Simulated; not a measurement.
**Point defects in hypothetical rutile SnS2**

Base system: a 12-atom supercell of SnS2 in the rutile structure (space group P4_2/mnm, No. 136; a hypothetical phase, not in the database extracts checked) at its relaxed geometry.

```xyz
12
Lattice="6.0706 0.0000 -3.7875 0.0000 6.0706 -3.7875 0.0000 6.0706 3.7875" Properties=species:S:1:pos:R:3 pbc="T T T"
Sn     0.0000     0.0000     0.0000
Sn     0.0000     6.0706     0.0000
Sn     3.0353     9.1059    -1.8937
Sn     3.0353     3.0353    -1.8937
S      1.8620     1.8620     0.0000
S      1.8620     7.9326     0.0000
S      4.8973     7.2439    -1.8937
S      4.8973     7.2439    -5.6812
S      1.1733     4.8973     1.8937
S      1.1733     4.8973    -1.8937
S      4.2086     4.2086     0.0000
S      4.2086     4.2086    -3.7875
```

One neutral defect a cell, atoms relaxed at fixed cell. The perfect cell was held in the rutile symmetry. Se is isovalent with S, so the large shifts in its cell suggest that the host itself distorts once its symmetry is broken; shifts and pressures can include this distortion and aren't due to the defect's size alone.

Calculations: unnamed code, PBEsol, PAW, cutoff 420 eV, scalar-relativistic without spin-orbit coupling, earlier PAW set.

| variant | largest displacement of a host atom from its site in the perfect cell | pressure |
|---|---|---|
| perfect supercell | – | -0.1 GPa |
| Sn vacancy | 0.19 Å | -4.9 GPa |
| Sn interstitial (started 2.20 Å from the nearest host atom), symmetric start | 0.53 Å | 7.2 GPa |
| Se on a S site | 0.70 Å | ? |
| Cu on a Sn site | 0.49 Å | ? |
| Sn interstitial (started 2.29 Å from the nearest host atom) | ? | 2.9 GPa |

Problem. Some entries are withheld; estimate them.

Solution. 
- Se on a S site, pressure: -0.75 GPa
- Cu on a Sn site, pressure: -4.1 GPa
- Sn interstitial (started 2.29 Å from the nearest host atom), largest displacement of a host atom from its site in the perfect cell: 0.64 Å

The cell is small, so the values are those of an ordered compound at a high defect concentration; dilute-limit values will differ. The mesh was chosen for an insulator and is coarse for the gapless case. Defects with a symmetric start kept the site's symmetry and may sit on a saddle; the others started slightly shaken. All final runs are without spin polarisation.
